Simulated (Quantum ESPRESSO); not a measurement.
## Worked example: self-consistent single point of SrNi2As2 (I4mm, 5 atoms in the cell) in Quantum ESPRESSO

Method of the run: LDA (PZ), PSlibrary PAW (LDA) pseudopotentials (plane waves; Quantum ESPRESSO).

Input as run:

```fortran
&CONTROL
   calculation = 'scf',
   prefix = 'scf',
   outdir = './tmp',
   pseudo_dir = './',
   tprnfor = .true.,
   tstress = .true.,
/
&SYSTEM
   ibrav = 7,
   celldm(1) = 7.7358319966,
   celldm(3) = 2.698379382972,
   nat = 5,
   ntyp = 3,
   ecutwfc = 50,
   ecutrho = 350,
   occupations = 'smearing',
   smearing = 'fermi-dirac',
   degauss = 0.0073499,
/
&ELECTRONS
   conv_thr = 1.0d-10,
   mixing_beta = 0.4,
/
ATOMIC_SPECIES
Sr    87.6200  Sr.pz-spn-kjpaw_psl.1.0.0.UPF
Ni    58.6934  Ni.pz-n-kjpaw_psl.1.0.0.UPF
As    74.9216  As.pz-n-kjpaw_psl.1.0.0.UPF
ATOMIC_POSITIONS {alat}
Sr    0.0000000000    0.0000000000    0.0122128651
Ni   -0.5000000000    0.0000000000    0.6745948457
Ni    0.0000000000    0.5000000000    0.6745948457
As    0.0000000000    0.0000000000    1.7411832645
As    0.0000000000    0.0000000000    0.9571961185
K_POINTS {automatic}
5 5 5  0 0 0
```

Output (repeated stretches shortened):

```
     file Sr.pz-spn-kjpaw_psl.1.0.0.UPF: wavefunction(s)  4P renormalized
     file Ni.pz-n-kjpaw_psl.1.0.0.UPF: wavefunction(s)  4S 3D renormalized
     G-vector sticks info
     --------------------
     sticks:   dense  smooth     PW     G-vecs:    dense   smooth      PW
     Sum        2397    1371    411                68891    29823    4881

     bravais-lattice index     =            7
     lattice parameter (alat)  =       7.7358  a.u.
     unit-cell volume          =     624.5887 (a.u.)^3
     number of atoms/cell      =            5
     number of atomic types    =            3
     number of electrons       =        40.00
     number of Kohn-Sham states=           24
     kinetic-energy cutoff     =      50.0000  Ry
     charge density cutoff     =     350.0000  Ry
     scf convergence threshold =      1.0E-10
     mixing beta               =       0.4000
     number of iterations used =            8  plain     mixing
     Exchange-correlation= SLA  PZ   NOGX NOGC
                           (   1   1   0   0   0   0   0)

     crystal axes: (cart. coord. in units of alat)
               a(1) = (   0.500000  -0.500000   1.349190 )
               a(2) = (   0.500000   0.500000   1.349190 )
               a(3) = (  -0.500000  -0.500000   1.349190 )

     reciprocal axes: (cart. coord. in units 2 pi/alat)
               b(1) = (  1.000000 -1.000000  0.000000 )
               b(2) = (  0.000000  1.000000  0.370593 )
               b(3) = ( -1.000000  0.000000  0.370593 )

     ./Sr.pz-spn-kjpaw_psl.1.0.0.UPF
     Pseudo is Projector augmented-wave + core cor, Zval = 10.0
     Shape of augmentation charge: PSQ
     Using radial grid of 1221 points,  6 beta functions with:
     Q(r) pseudized with 0 coefficients

     ./Ni.pz-n-kjpaw_psl.1.0.0.UPF
     Pseudo is Projector augmented-wave + core cor, Zval = 10.0
     Shape of augmentation charge: PSQ
     Using radial grid of 1195 points,  6 beta functions with:
     Q(r) pseudized with 0 coefficients

     ./As.pz-n-kjpaw_psl.1.0.0.UPF
     Pseudo is Projector augmented-wave + core cor, Zval =  5.0
     Shape of augmentation charge: PSQ
     Using radial grid of 1209 points,  4 beta functions with:
     Q(r) pseudized with 0 coefficients

     atomic species   valence    mass     pseudopotential
     Sr               10.00    87.62000     Sr( 1.00)
     Ni               10.00    58.69340     Ni( 1.00)
     As                5.00    74.92160     As( 1.00)

      8 Sym. Ops. (no inversion) found

   Cartesian axes

     site n.     atom                  positions (alat units)
         1        Sr     tau(   1) = (   0.0000000   0.0000000   0.0122129  )
         2        Ni     tau(   2) = (  -0.5000000   0.0000000   0.6745948  )
         3        Ni     tau(   3) = (   0.0000000   0.5000000   0.6745948  )
         4        As     tau(   4) = (   0.0000000   0.0000000   1.7411833  )
         5        As     tau(   5) = (   0.0000000   0.0000000   0.9571961  )

     number of k points=    18  Fermi-Dirac smearing, width (Ry)=  0.0073
                       cart. coord. in units 2pi/alat
        k(    1) = (   0.0000000   0.0000000   0.0000000), wk =   0.0160000
        k(    2) = (  -0.2000000   0.0000000   0.0741186), wk =   0.1280000
        k(    3) = (  -0.4000000   0.0000000   0.1482371), wk =   0.1280000
   [... 15 lines left out ...]

     Dense  grid:    68891 G-vectors     FFT dimensions: (  72,  72,  72)

     Smooth grid:    29823 G-vectors     FFT dimensions: (  54,  54,  54)

     Initial potential from superposition of free atoms

     starting charge      39.9928, renormalised to      40.0000

     Self-consistent Calculation

     iteration #  1     ecut=    50.00 Ry     beta= 0.40
     Davidson diagonalization with overlap
     ethr =  1.00E-02,  avg # of iterations =  3.8

     total energy              =    -953.51969607 Ry
     estimated scf accuracy    <       1.44394842 Ry

     iteration #  2     ecut=    50.00 Ry     beta= 0.40
     Davidson diagonalization with overlap
     ethr =  3.61E-03,  avg # of iterations =  5.9

     total energy              =    -952.61719839 Ry
     estimated scf accuracy    <      18.78822993 Ry

     iteration #  3     ecut=    50.00 Ry     beta= 0.40
     Davidson diagonalization with overlap
     ethr =  3.61E-03,  avg # of iterations =  4.1

     total energy              =    -954.25381422 Ry
     estimated scf accuracy    <       0.04831767 Ry

   [... 10 blocks of this kind left out ...]

     iteration # 14     ecut=    50.00 Ry     beta= 0.40
     Davidson diagonalization with overlap
     ethr =  2.03E-12,  avg # of iterations =  5.0

     total energy              =    -954.27000499 Ry
     estimated scf accuracy    <          4.4E-10 Ry

     iteration # 15     ecut=    50.00 Ry     beta= 0.40
     Davidson diagonalization with overlap
     ethr =  1.09E-12,  avg # of iterations =  1.6

     End of self-consistent calculation

          k = 0.0000 0.0000 0.0000 (  3687 PWs)   bands (ev):

   -25.4574  -7.5596  -7.4906  -7.4906  -3.0674  -0.8872   4.2206   6.0928
     6.0928   6.2122   6.4662   6.4662   6.8910   7.9975   8.2287   8.2321
     8.4843   8.4843   8.8166  10.5157  11.1130  11.1130  12.0717  12.5281

          k =-0.2000 0.0000 0.0741 (  3733 PWs)   bands (ev):

   -25.4539  -7.5836  -7.5471  -7.4821  -2.7554  -1.0149   4.5208   5.6168
     5.9840   6.0451   6.3625   6.4110   7.0458   7.9186   8.0753   8.1867
     8.2277   8.3072   9.2270   9.6403  10.7586  11.5758  12.1949  13.3138

   [... 16 blocks of this kind left out ...]

     the Fermi energy is     9.7087 ev

!    total energy              =    -954.27000499 Ry
     estimated scf accuracy    <          3.3E-11 Ry
     smearing contrib. (-TS)   =      -0.01003338 Ry
     internal energy E=F+TS    =    -954.25997161 Ry

     The total energy is F=E-TS. E is the sum of the following terms:
     one-electron contribution =     -80.76239743 Ry
     hartree contribution      =      78.63774843 Ry
     xc contribution           =    -123.59605199 Ry
     ewald contribution        =    -182.90912473 Ry
     one-center paw contrib.   =    -645.63014589 Ry

     convergence has been achieved in  15 iterations

     Forces acting on atoms (cartesian axes, Ry/au):

     atom    1 type  1   force =    -0.00000000    0.00000000   -0.00537954
     atom    2 type  2   force =     0.00000000    0.00000000    0.00184354
     atom    3 type  2   force =     0.00000000   -0.00000000    0.00184354
     atom    4 type  3   force =     0.00000000    0.00000000    0.00712081
     atom    5 type  3   force =     0.00000000    0.00000000   -0.00542836

     Total force =     0.010766     Total SCF correction =     0.000006

          total   stress  (Ry/bohr**3)                   (kbar)     P=      -61.17
  -0.00041555   0.00000000   0.00000000          -61.13        0.00        0.00
   0.00000000  -0.00041555  -0.00000000            0.00      -61.13       -0.00
   0.00000000  -0.00000000  -0.00041645            0.00       -0.00      -61.26

   JOB DONE.
```

The run converged in 15 iterations.

The starting cell comes from a database of computed structures (which also holds hypothetical and non-ambient phases and stackings), without a prior relaxation at this level. Its lattice was rescaled by up to half a per cent. One atom was moved a little off its site on purpose. Spin polarisation is off, so a magnetic state, if there is one, cannot be reached. With a pressure of about -6 GPa the cell is away from its equilibrium volume at this level.

Cost on one core of a shared machine: roughly 2 min.
